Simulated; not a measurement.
Start of a relaxation of (Ga,Sc)2O3 alloy cell Ga3ScO6 (beta-gallia start), prepared with a machine-learned potential:

```xyz
40
Lattice="4.6433 -1.5677 5.8868 6.0949 4.6272 -0.1042 -1.5017 6.2106 5.9957" Properties=species:S:1:pos:R:3 pbc="T T T"
Ga     7.8108     7.7463    10.0227
Ga     3.2002     6.1743     3.8876
Ga     3.1655    -0.0324     4.1459
Ga     3.1694     3.0957     3.8773
Ga     6.0822     3.0749     7.6326
Ga     1.4946     1.5643     1.8448
Sc     6.0381     6.1980     7.7095
Ga     6.0165     9.3105     7.9808
Ga     4.6818     4.5945     1.1324
Ga     3.0622     7.7210     7.0602
Ga     3.2071     1.5106     7.0968
Sc     2.7930     4.5662     7.0352
Ga     6.0449     1.5673     4.6719
Sc     4.8341     4.6854    10.7290
Ga     6.0444     4.6294     4.6627
Sc     6.2949     7.7597     4.7242
O      3.6367     3.1042    10.4565
O      5.0504     6.1890     4.4659
O      3.5813     6.2152    10.4094
O      5.0335     3.1011     4.3574
O      4.1403     3.0964     7.3261
O      5.6673     6.1571     1.3869
O      4.0163     6.1554     7.2905
O      5.6566     3.0159     1.3854
O      3.4011     4.6360     2.5013
O      3.3852     1.5600     2.5673
O      8.0802     6.1584     8.4796
O      1.8161     4.6622     8.8250
O      5.8365     7.7414     9.2853
O      5.9477     4.5858     9.0378
O      7.3349     4.6444     3.2972
O      1.2989     3.0682     3.1318
O      6.7244     7.9370     6.6916
O      6.4979     4.5948     6.4517
O      0.4863     6.1590     6.8382
O      6.4979     1.5222     6.4712
O      2.5005     4.6250     5.0116
O      2.7069     1.5729     5.2476
O      2.6156     7.6891     5.2058
O      8.8765     3.0460     5.2308
```

Level of theory: PBE (plane waves to 420 eV, PAW). Scalar-relativistic, without spin–orbit coupling. Its k-point mesh 3×3×3, Fermi–Dirac width 0.01 eV.

Held fixed: nothing of the cell; free forces relaxed under 0.03 eV/Å.

**Question.** What does it relax into, and how much energy is released?

**Answer.** The energy falls by 0.062 eV, and the end has space group P1.

```xyz
40
Lattice="4.5985 -1.5749 5.8777 6.0611 4.6517 -0.1230 -1.5072 6.2376 6.0018" Properties=species:S:1:pos:R:3 pbc="T T T"
Ga     7.7220     7.7749     9.9839
Ga     3.1759     6.2091     3.8962
Ga     3.1199    -0.0271     4.1216
Ga     3.1515     3.1107     3.8796
Ga     6.0346     3.0841     7.6391
Ga     1.4763     1.5682     1.8457
Sc     5.9769     6.2171     7.6966
Ga     5.9634     9.3507     7.9354
Ga     4.6382     4.6315     1.1030
Ga     3.0302     7.7720     7.0574
Ga     3.1555     1.5211     7.0882
Sc     2.7834     4.5985     7.0280
Ga     6.0142     1.5740     4.6661
Sc     4.7316     4.7036    10.7127
Ga     6.0143     4.6383     4.6571
Sc     6.2333     7.7859     4.6947
O      3.5929     3.1084    10.4565
O      5.0366     6.2127     4.4639
O      3.5348     6.2485    10.4191
O      5.0119     3.1098     4.3537
O      4.0894     3.1169     7.3132
O      5.6213     6.1948     1.3570
O      3.9601     6.1911     7.2936
O      5.6060     3.0513     1.3715
O      3.3753     4.6652     2.4964
O      3.3537     1.5668     2.5620
O      8.0150     6.1888     8.4677
O      1.7811     4.6778     8.8095
O      5.7792     7.7753     9.2705
O      5.8842     4.6118     9.0463
O      7.2810     4.6642     3.2622
O      1.2861     3.0943     3.1277
O      6.6518     7.9300     6.6668
O      6.4636     4.6115     6.4495
O      0.4591     6.1892     6.8250
O      6.4621     1.5303     6.4696
O      2.5238     4.6475     5.0173
O      2.6579     1.5823     5.2331
O      2.6055     7.7399     5.2019
O      8.7946     3.0658     5.1897
```
